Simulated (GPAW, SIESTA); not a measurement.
A SIESTA input for a self-consistent single point of P (P1, 4 atoms in the cell) (DFT, GGA PBE, numerical atomic orbitals DZP, PseudoDojo PBE standard norm-conserving potentials (rewritten from UPF to PSML)):

```
# files in the folder: P.psml (PseudoDojo PBE standard)
SystemName  P
SystemLabel p

NumberOfAtoms                4
NumberOfSpecies              1
%block ChemicalSpeciesLabel
  1 15 P
%endblock ChemicalSpeciesLabel
LatticeConstant              1.0 Ang
%block LatticeVectors
     1.621900000   -5.135200000   -0.000000000
     1.621900000    5.135200000    0.000000000
     0.000000000    0.000000000    4.292400000
%endblock LatticeVectors
AtomicCoordinatesFormat      Ang
%block AtomicCoordinatesAndAtomicSpecies
     1.618099888    4.106552682    3.939723539  1
     1.617820921    1.053583849    1.764944740  1
     1.596900033   -1.052058694    2.511564796  1
     1.654779157   -4.108077837    0.368571218  1
%endblock AtomicCoordinatesAndAtomicSpecies

XC.functional                GGA
XC.authors                   PBE
PAO.BasisSize                DZP
PAO.EnergyShift              0.01 Ry
MeshCutoff                   350 Ry
%block kgrid.MonkhorstPack
    5   0   0  0.0
    0   5   0  0.0
    0   0   4  0.0
%endblock kgrid.MonkhorstPack
OccupationFunction           FD
ElectronicTemperature        20.0 meV

MaxSCFIterations             150
SCF.Mixer.Method             Pulay
SCF.Mixer.Weight             0.25
SCF.Mixer.History            8
SCF.DM.Tolerance             1.0E-04
Diag.ParallelOverK           true
WriteForces                  true
```

Q: Translate this input to GPAW.

A: This is the input that was run; spellings and numerical settings could be chosen otherwise.

```python
from ase import Atoms
from ase.units import GPa
from gpaw import GPAW, PW, FermiDirac

atoms = Atoms(['P', 'P', 'P', 'P'],
              cell=[[1.621900, -5.135200, 0.000000],
                    [1.621900, 5.135200, 0.000000],
                    [0.000000, 0.000000, 4.292400]],
              scaled_positions=[[0.098985, 0.898672, 0.917837],
                                [0.396158, 0.601327, 0.411179],
                                [0.594729, 0.389857, 0.585119],
                                [0.910128, 0.110144, 0.085866]],
              pbc=True)

calc = GPAW(mode=PW(600),
            xc='PBE',
            kpts={'size': (5, 5, 4), 'gamma': True},
            occupations=FermiDirac(0.02),
            nbands=-6,
            convergence={'forces': 0.001, 'bands': -4},
            symmetry={'symmorphic': False, 'tolerance': 0.0005},
            maxiter=120)

atoms.calc = calc

energy = atoms.get_potential_energy()
print('Energy (eV):', round(energy, 6))
forces = atoms.get_forces()
print('Forces (eV/Ang):')
print(forces.round(5))
stress = atoms.get_stress()
print('Stress (GPa, Voigt):', (stress / GPa).round(4))
```

Basis settings and potentials, where a program has them, do not carry over. This input uses DFT PBE, plane waves, GPAW PAW datasets PBE (gpaw-data 1.0.1).

The starting cell has typed, rounded lattice constants, without a prior relaxation at this level. Its atoms were displaced at random from the sites of space group no. 64. For this run, on top of that: lattice scaled by 0.98.
